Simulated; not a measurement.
Take HgS in the zinc blende structure (space group F-43m, No. 216; a = 5.876 Å) as the base.

The other end (x = 1) is HgO in the zinc blende structure (space group F-43m, No. 216; a hypothetical phase, not in the database extracts checked): 17.54 Å³/atom, gap zero; this end may not be an ambient phase.

Level of theory: PBEsol, scalar-relativistic without spin-orbit coupling, earlier PAW set.

Base values:

```
Item                Value
---------------  --------
Volume per atom  25.36 Å³
```

It is then changed as follows: O replaces 50.0 % of the S, ordered in a cell of 8 atoms (starting symmetry I-42d) and fully relaxed.

Tabulated Pauling electronegativity and covalent radius: S 2.58, 1.05 Å; O 3.44, 0.66 Å.

Starting cell:

```
CELL_PARAMETERS angstrom
      0.00000    -5.55685     0.00000
      0.00000     0.00000    -5.55685
      5.55685     2.77843     2.77843
ATOMIC_POSITIONS crystal
  O  0.62500 0.62500 0.75000
  S  0.12500 0.12500 0.75000
  O  0.37500 0.87500 0.25000
  S  0.87500 0.37500 0.25000
  Hg 0.00000 0.00000 0.00000
  Hg 0.50000 0.50000 0.00000
  Hg 0.75000 0.25000 0.50000
  Hg 0.25000 0.75000 0.50000
```

Task: What happens to the mixing energy?

Result: The mixing energy amounts to +0.01 eV/atom (to 0.01 eV only: unlike meshes or grids) (against an end that may be hypothetical).

Task: What does the calculation give for the mean first-shell distances after the change?

Result: The mean first-shell distances is S–Hg 2.530 Å (end compound 2.544 Å), O–Hg 2.264 Å (end compound 2.250 Å).

Task: Estimate the effect on the volume per atom.

Result: The volume per atom drops by 4.35 Å³ (25.36 Å³ → 21.01 Å³).

Each cell is one ordered arrangement of few atoms, which overstates ordering effects compared with a random alloy. Spin-orbit coupling, missing from the scalar runs, can matter with Hg. No phonon test of stability was made. All final runs are without spin polarisation. A zero or small gap of Hg2SO, HgS and HgO can be the functional's error rather than a property of the material.
